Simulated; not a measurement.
A computed series for InN: response to strain

Start from InN in the wurtzite structure (space group P6_3mc, No. 186; a = 3.5373 Å, c = 5.7140 Å).

Strains are applied to the cell and any free atomic positions relax.

Calculations: unnamed code, PBEsol, PAW, cutoff 420 eV, no SOC, earlier PAW set.

Computed cases, in order: isotropic strain −5.62 %; isotropic strain −4.52 %; isotropic strain −2.54 %; isotropic strain −1.99 %; isotropic strain −1.10 %; the unstrained base.

Q: Between which two neighbouring cases does the band gap open or close?

A: Between isotropic strain −4.52 % (0.12 eV) and isotropic strain −2.54 % (zero). The whole series: isotropic strain −5.62 %: 0.20 eV; isotropic strain −4.52 %: 0.12 eV; isotropic strain −2.54 %: zero; isotropic strain −1.99 %: zero; isotropic strain −1.10 %: zero; the unstrained base: zero.

The mesh was chosen for an insulator and is coarse for the gapless case. No phonon test of stability was made. All final runs are without spin polarisation. Real unstrained InN is a narrow-gap semiconductor: PBEsol underestimates its gap, here down to zero, so the strain at which the gap opens belongs to this functional and not to the material.
